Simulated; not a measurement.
Base system: MoS₂ in the 2H-MoS2 type structure (space group P6_3/mmc, No. 194; layered, stacked along the Cartesian z axis).

```
CELL_PARAMETERS angstrom
      3.17320     0.00000     0.00000
     -1.58660     2.74807     0.00000
      0.00000     0.00000    12.43700
ATOMIC_POSITIONS crystal
  Mo 0.33333 0.66667 0.25000
  Mo 0.66667 0.33333 0.75000
  S  0.33333 0.66667 0.62490
  S  0.66667 0.33333 0.12490
  S  0.66667 0.33333 0.37510
  S  0.33333 0.66667 0.87510
```

Levels (PAW, earlier PAW set): r2SCAN+rVV10 (500 eV, scalar-relativistic without spin-orbit coupling); HSE06 (420 eV, no spin-orbit coupling).

Its gap is 1.01 eV with r2SCAN+rVV10 and 1.47 eV with HSE06.

Now apply this change: full substitution Mo → Te; the structure is relaxed again.

With r2SCAN+rVV10 the gap becomes 0.51 eV.

Task: If the HSE06 correction stayed the same, what would the HSE06 gap be, and what does the HSE06 run give?

Result: A rigid correction of +0.46 eV gives 0.97 eV. The HSE06 run gives 0.85 eV, so the correction itself changes by -0.12 eV.

Single points use the geometry relaxed with r2SCAN+rVV10. HSE06 gaps are upper bounds (no full band path). With Te present, leaving out spin-orbit coupling can change the band edges. Stability against distortions was not tested. As relaxed here, TeS2 is a hypothetical phase, not in the database extracts checked.
